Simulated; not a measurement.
Base system: AlP in the zinc blende structure (space group F-43m, No. 216; a = 5.5078 Å).

(Cell as relaxed with PBE.)

Levels (PAW): PBE (420 eV, without spin-orbit coupling); r2SCAN (500 eV, scalar-relativistic without spin-orbit coupling).

Each level relaxes its own structure.

```tsv
base	PBE	r2SCAN
volume per atom	20.88 Å³	20.56 Å³
lattice parameter a	5.508 Å	5.479 Å
band gap	1.63 eV	1.93 eV
```

The change: cell and atoms relaxed at a pressure of 2.1 GPa.

```tsv
quantity	PBE	r2SCAN
smallest direct gap	3.29 eV	(withheld)
electron mass	0.79 mₑ along k, 0.25 mₑ across (at X)	(withheld)
shortest interatomic distance	2.366 Å	(withheld)
hole mass (degenerate bands, along [100])	0.20, 0.55, 0.55 mₑ (at Γ)	(withheld)
band gap	1.59 eV	(withheld)
```

Q: Predict the r2SCAN column.

A: 
- smallest direct gap, r2SCAN: 4.10 eV
- electron mass, r2SCAN: 0.74 mₑ along k, 0.25 mₑ across (at X)
- shortest interatomic distance, r2SCAN: 2.355 Å
- hole mass (degenerate bands, along [100]), r2SCAN: 0.22, 0.53, 0.53 mₑ (at Γ)
- band gap, r2SCAN: 1.89 eV

PBE's smallest direct gap lies 0.81 eV below r2SCAN's; PBE's shortest interatomic distance lies 0.011 Å above r2SCAN's (0.5 %); PBE's band gap lies 0.30 eV below r2SCAN's. Neither level is exact; r2SCAN is the comparison here, not a measurement.

Load acts through the strain it causes; cell and atoms are relaxed under it. Masses are band curvatures over ±0.01 Å⁻¹ around the edge. Along k means along the line from Γ to the band edge. Whether these cells are dynamically stable was not tested. Tetrahedral semiconductors of this kind turn to denser phases somewhere between about 1 and 50 GPa; those were not computed, so compressed cells here can lie past the real transition.
